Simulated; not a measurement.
Structure of amorphous Al$_{48}$O$_{36}$N$_{24}$ (periodic cell):

```xyz
108
Lattice="10.6585 -0.0386 -0.2951 -0.0386 10.5750 -0.2425 -0.2951 -0.2425 10.7363" Properties=species:S:1:pos:R:3 pbc="T T T"
Al     0.8397     9.5529     6.3023
Al     3.3042     2.8156     2.8095
Al     8.6980     0.4349     2.7386
Al     2.9567     7.7633     7.3188
Al     6.1178     3.8297     7.0512
Al     0.4681     8.4000     8.9076
Al     8.2404     7.9297     1.9876
Al     6.5351     6.0477    -0.0896
Al     9.9918     9.5591    -0.1234
Al     6.3900     2.0645     2.2150
Al     5.1056     8.1952     8.9406
Al     1.3126     2.3167     4.8008
Al     6.5022     2.7352    10.1820
Al     9.7695     1.0119     5.6603
Al     5.5594     4.1710     4.4075
Al     6.8451    10.2493     0.4703
Al     9.5292     2.0694     0.5319
Al     3.2946     6.1665    10.1628
Al     0.1932     6.6926     6.0417
Al     7.4816     4.9217     2.0605
Al     4.4578     9.8392     6.0453
Al     1.4841     3.8400    -0.0623
Al     0.5552     0.8924     9.3393
Al     5.1934     6.9425     5.7100
Al     2.5883     4.6219     5.1643
Al    10.1903     4.0837     6.1167
Al     3.0957     7.6684     4.4640
Al     7.8668     6.2365     6.2952
Al     3.9212     3.7574     9.1922
Al     3.6349     1.8318     0.2685
Al    10.1618     5.4693     0.9395
Al     2.1828     5.1827     2.6652
Al     2.9102     8.9046     0.1482
Al     2.2931    10.4383     4.2138
Al     5.2060     7.5957     2.1246
Al     0.5773     8.0195     3.2270
Al     8.1796     1.6290     7.8935
Al     8.8879     4.3125     9.0965
Al     1.5210     0.3354     1.8146
Al     6.7039     1.2306     5.1288
Al     4.1087     2.0346     6.3246
Al     6.2292     9.5221     3.5720
Al     8.2629     7.0646     9.1758
Al     8.2971     9.4193     7.5453
Al    10.1287     3.4571     3.2391
Al     1.1570     5.3330     8.1618
Al     5.4919     0.5741     8.9040
Al     8.9693     8.9052     4.8738
O      8.9095     5.8579    10.2892
O      9.6773     1.9477     2.3397
O      7.7557     8.4524     3.6273
O      9.4146    -0.0917     4.2323
O      2.0976     1.4582     3.2848
O      1.9218     6.7768     3.4892
O      3.8307     0.5834     5.0730
O      2.9905     0.1269     0.7203
O      1.0937     8.6861    -0.0613
O      1.1453     5.0532     6.2803
O     10.2662     4.3649     7.8720
O      6.5754     7.3653     9.6982
O      9.3655     5.5975     5.5507
O      5.8359     9.2680     1.7659
O      6.1080    10.1170     5.2719
O      9.9362     7.2349     1.9118
O      8.0034     8.0238     6.2983
O      8.1190     1.5667     6.1096
O      3.7436     7.4462     1.0391
O      6.6443     3.7219     3.0207
O      9.2173     4.7434     2.3872
O      2.6264     2.9160     5.8221
O      8.0734     5.8038     7.9771
O      3.3779     6.3104     5.8021
O      5.3270     9.7676     9.8562
O      1.0499     9.9380     8.1568
O      9.9658     1.5351     7.9718
O      7.2674     4.4247     0.3680
O      4.6435     1.9602     1.9677
O      4.4057     3.5620     7.5147
O      4.4012     0.6212     7.5018
O      2.6590     3.1934     1.1865
O      1.8761     1.9958     9.7489
O      1.0429     0.6017     5.6444
O      1.2871     5.4398     1.1642
O      9.5978     9.9257     6.3390
N      1.5618     9.4935     2.7675
N     10.1917     3.6814    -0.1805
N      7.4739     1.6353     0.6512
N      1.2695     3.9735     3.7085
N      6.9738     0.7610     3.3507
N      7.3653     3.2239     8.4839
N      5.6948     2.6982     5.5403
N      6.8278     6.6390     1.6996
N      8.5453     9.5902     1.0878
N      7.2509     0.1609     8.4300
N      3.8368     4.4582     3.6564
N      4.7837     5.2176     9.8748
N      0.0051     8.1638     5.0299
N      9.2641     8.5565     8.9253
N      4.8885     7.8731     3.9788
N      3.2470     7.8496     9.2621
N      1.0282     7.1532     7.6749
N      4.7594     2.1189     9.8761
N      2.2117     4.7300     9.4825
N      2.6196     8.9804     5.7493
N      6.2767     5.4074     5.7662
N      0.1461     0.7197     0.4188
N      4.8820     8.1830     7.0872
N     10.1985     2.7104     4.9769
```

These are PBE, scalar-relativistic without spin-orbit coupling (plane waves to 420 eV, PAW) values and carry that method's errors.

It comes from a melt-quench run on a machine-learned potential (CHGNet), relaxed afterwards by DFT. O and N atoms were pushed apart under 1.9 Å during the dynamics, to hinder bonds among them. The hot cell started wider than the set density and was brought back towards it in steps. It is the lowest in DFT energy of 2 quenches. It is a model cell: composition and starting density were chosen by hand, and all elements were melted together. No dispersion term was used. A short ab initio anneal came between quench and relaxation. Its density started from a set value of 3.16 and ended at 3.03 g/cm³. The simulated quench (nominally 290 K/ps over its main leg) is rapid and tends to freeze in more defects than a deposited or slowly cooled glass has. A cell of this size samples the disorder only roughly. Volume and shape were free in the relaxation.

Cut-offs for bonds: Al-Al 2.66 Å, Al-O 2.22 Å, Al-N 2.30 Å, O-O 1.58 Å, O-N 1.64 Å, N-N 1.70 Å. Two cations that share two anions don't count as bonded, nor two that share one unless they lie closer than Al-Al 2.59 Å.

Q: Give the coordination numbers, mean bond lengths and angles.

A: 
```yaml
Mean coordination of Al by anions: 4.29 (34 with 4, 14 with 5)
Mean coordination of O: 3.11 (1 with 2, 30 with 3, 5 with 4)
Mean coordination of N: 3.92 (3 with 3, 20 with 4, 1 with 5)
Mean Al-O bond: 1.853 Å (spread 0.076 Å, 112 counted)
Mean Al-N bond: 1.924 Å (spread 0.081 Å, 94 counted)
Bond angle at Al: mean 108.1°, spread 20.2°
Bond angle at O: mean 114.3°, spread 18.1°
Bond angle at N: mean 109.6°, spread 17.7°
```

Q: List the pairs of like atoms that count as bonded by the rules above.

A: There are none by these rules.
